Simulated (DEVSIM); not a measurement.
Device: TiN/SiO2/n-Si capacitor, at 400 K.

```
layer (left to right)  material  thickness (nm)  Nd (cm⁻³)
---------------------  --------  --------------  ---------
1                          SiO2            25.0          -
2                            Si            3200     3.2e16
```

Metal gate on the left, work function 4.7 eV. Fixed charge at the semiconductor interface 0 cm⁻² (in units of +e); no interface traps.

Constants are typed, rounded textbook-type inputs, not results; the design itself was drawn at random and stands for no fabricated device. Values at 300 K; Nc and Nv go as T^1.5, mobilities as T to minus their exponent, the gap by Varshni's rule with the affinity fixed.

```tsv
parameter	SiO2	Si
gap (eV)	9	1.124
affinity (eV)	0.9	4.05
permittivity	3.9	11.7
Nc (cm⁻³)	-	2.86e19
Nv (cm⁻³)	-	3.1e19
Varshni α (eV/K)	-	0.000473
Varshni β (K)	-	636
```

Simulated with DEVSIM: 1D Poisson equation in equilibrium, Boltzmann statistics, complete ionisation; no quantum confinement or tunnelling. Metal contacts follow the ideal Schottky-Mott rule: no Fermi-level pinning, no interface dipoles.

Base results: threshold voltage (band bending 2φF) (V) -0.77; flat-band voltage (V) 0.40; minimum of the low-frequency capacitance (μF/cm²) 0.0506.

Q: What follows from this one change: temperature 400 → 500 K?

A: threshold voltage (band bending 2φF) -0.77 → -0.56 V; flat-band voltage 0.40 → 0.32 V; minimum of the low-frequency capacitance 0.0506 → 0.0610 μF/cm².

Q: What follows from this one change: substrate doping 3.2e+16 → 1.6e+15 cm^-3?

A: threshold voltage (band bending 2φF) -0.77 → -0.20 V; flat-band voltage 0.40 → 0.30 V; minimum of the low-frequency capacitance 0.0506 → 0.0205 μF/cm².

Q: What follows from this one change: interface trap density 0 → 1e+12 cm^-2 eV^-1?

A: threshold voltage (band bending 2φF) -0.77 → -1.37 V; flat-band voltage 0.40 → 0.49 V; minimum of the low-frequency capacitance 0.0506 → 0.0877 μF/cm².
